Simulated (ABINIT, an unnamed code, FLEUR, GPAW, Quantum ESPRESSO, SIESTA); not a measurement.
One structure in several programs: Li2BiO3 (Cmmm, 6 atoms in the cell)

Self-consistent single point.

```xyz
6
Lattice="2.2465 -4.9874 0.0000 2.2465 4.9874 0.0000 0.0000 0.0000 3.5114" Properties=species:S:1:pos:R:3 pbc="T T T"
Li     2.2465    -1.5587     1.7557
Li     2.2465     1.5587     1.7557
Bi     0.0000     0.0000     0.0000
O      2.2465     3.5128     1.7557
O      2.2465    -3.5128     1.7557
O      2.2465     0.0000     0.0000
```

All programs got the same cell, k-point mesh and kind of occupations (in the unnamed code's words: kpoints.mp_grid.grid = 7 7 8; scf.occupations.method = fermi_dirac; scf.occupations.width = 0.1 eV); potentials, basis and cutoffs are each program's usual ones.

```tsv
code	model	pressure (GPa)	largest force (eV/Å)	k-points	cutoff
FLEUR	PBEsol, all-electron FLAPW (FLEUR), scalar-relativistic valence	–	0.456	80	Kmax 4.6 1/bohr
GPAW	PBEsol, GPAW PAW datasets PBEsol (made by gpaw-setup)	–	0.527	80	900 eV
SIESTA	GGA PBEsol, numerical atomic orbitals DZP, PseudoDojo PBEsol standard norm-conserving potentials (rewritten from UPF to PSML)	-4.43	0.119	200	grid 350 Ry
ABINIT	PBEsol, PAW (JTH v2.0 PBE PAW, files made for PBE)	-7.29	0.454	80	24 Ha
unnamed code	PBEsol, PAW files made with PBE	-7.28	0.455	80	420 eV
Quantum ESPRESSO	PBEsol, PseudoDojo standard norm-conserving (PBESOL) pseudopotentials	-7.16	0.460	80	85 Ry
```

A dash marks a value that a program does not give, or that is left out as unsure.

The spread over the programs that give each value: pressure within 2.86 GPa; largest force within 0.408 eV/Å.

The starting cell comes from a database of computed structures (which also holds hypothetical and non-ambient phases and stackings), without a prior relaxation at this level. Its lattice was rescaled by a random factor within 2.5 % of one. On the unnamed code's run: Spin-orbit coupling is off. All runs are without spin polarisation, though the cell holds an odd number of electrons, so a magnetic state was not tried. In the base run, with a pressure of about -7 GPa the cell is away from its equilibrium volume at this level.

Question: Why do the programs differ, and what cannot be compared?

Answer: Differences of this kind can come from the potentials, where these differ, and from what each basis and cutoff leave unconverged. The valence holds different numbers of electrons (FLEUR 35, GPAW 35, SIESTA 39, ABINIT 39, the unnamed code 39, Quantum ESPRESSO 39). The zero of total energies and Fermi levels follows the potentials and each program's conventions, so they are not compared here. SIESTA uses small atom-centred bases, whose incompleteness enters pressures, forces and empty levels differently from a plane-wave cutoff. FLEUR treats all electrons, but the usual bases taken here (sphere radii, linearisation, local orbitals, empty states) were not tested for convergence, so the values are no reference for the others. The unnamed code's pressure is given at a fixed set of plane waves, as the other plane-wave codes print theirs; with its correction for the finite basis it is -6.98 GPa (the shift of 0.29 GPa shows how far the cutoff is from converged). The pressure of GPAW is left out: its cutoff lies under the one at which its stress was checked. The pressure and the largest force of SIESTA (cutoff grid 350 Ry) stand apart; its basis, cutoff or potentials may be behind it, which these runs do not show. The programs reduce the same mesh by symmetry to different extents, which changes the work and not the result.

Keys are those of the unnamed code.
